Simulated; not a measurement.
**Hypothetical P4_2/nmc SnO2: response to strain**

Base system: SnO$_{2}$ (space group P4_2/nmc, No. 137; a = 3.593 Å, c = 5.532 Å; a hypothetical phase, not in the database extracts checked; a tetragonally distorted fluorite structure). Axes: x, y, z lie along a, b, c of the conventional cell.

Strains are applied to the cell and any free atomic positions relax; under biaxial strain the out-of-plane vector relaxes too.

Levels (PAW): PBE (420 eV, no SOC); PBEsol (420 eV, spin-orbit coupling left out).

The base cell above is that of PBE; each level relaxes its own structures.

Notes on the quantities. pressure: mean of the normal stresses, compression positive.

| case | pressure, PBE | pressure, PBEsol |
|---|---|---|
| biaxial strain −4.02 %, plane normal [001], relaxed out of plane | 116.6 kbar | 132.1 kbar |
| biaxial strain +3.14 %, plane normal [001], relaxed out of plane | -80.0 kbar | -89.2 kbar |
| biaxial strain +3.20 %, plane normal [001], relaxed out of plane | -81.4 kbar | -90.7 kbar |
| strain tensor (xx, yy, zz, yz, xz, xy) = (−2.38, +1.04, −0.69, −1.17, −0.39, −0.15) % | 35.3 kbar | 40.0 kbar |

The two levels differ by at most about 15.5 kbar. They put the cases in the same order.

No phonon test of stability was made. No dispersion term is included.
